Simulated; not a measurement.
Band offset of AlN/GaN (001) on AlN by the potential line-up, from a (001) superlattice of 6 double layers of AlN and 6 of GaN (both in the zinc blende type), in-plane lattice that of AlN; the cell holds Al6N12Ga6 (AlN and GaN held in this type, which need not be the stable form). Offsets are the edge of GaN less that of AlN.

Methods: PBE (plane waves to 420 eV, PAW); HSE06 (plane waves to 420 eV, PAW). Geometries and values that name no level are of the first. No spin–orbit coupling; PBE gaps are too small against experiment. Its k-point mesh 8×8×1, Fermi–Dirac width 0.01 eV. HSE06 ran on meshes of its own (6×6×5, 6×6×4); its edges and gaps are taken over the mesh and over extra points off it, mostly where PBE has its edges.

| quantity (eV) | AlN | GaN |
|---|---|---|
| valence edge over the bulk's mean potential (HSE06) | 2.501 | 3.713 |
| conduction edge over the same (HSE06) | 7.031 | 6.587 |

In the superlattice the mean electrostatic potential energy in GaN lies -0.230 eV against that in AlN (PBE).

Task: Work out the offsets and the type of alignment.

Result: Valence: 3.713 − (2.501) + (-0.230) = +0.98 eV. Conduction: 6.587 − (7.031) + (-0.230) = -0.67 eV. The junction is type I (straddling).
